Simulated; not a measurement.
Consider the following.

```
KI
1.0
    0.00000     3.59121     3.51939
    3.59121     0.00000     3.51939
    3.59121     3.59121     0.00000
K I
1 1
Cartesian
  0.00000   0.00000   0.00000
  3.59121   3.59121   3.51939
```

No spin polarisation.

The values are results of PBE (plane waves to 420 eV, PAW, no spin-orbit coupling), not measurements. Γ-centred 8×8×8 mesh, Fermi–Dirac width 0.05 eV.

Task: What space group does the calculation give?

Result: I4/mmm (No. 139).

Task: What is the computed stress (xx, yy, zz, yz, xz, xy; compression positive)?

Result: (0.08, 0.08, 0.56, 0.00, 0.00, 0.00) GPa.

The cells carry an imposed strain or load. No phonon test of stability was made. The cell was made from KI in the rock salt structure (space group Fm-3m, No. 225) by this change: uniaxial strain ε_zz = −2.00 %.

The program is an electronic-structure code.
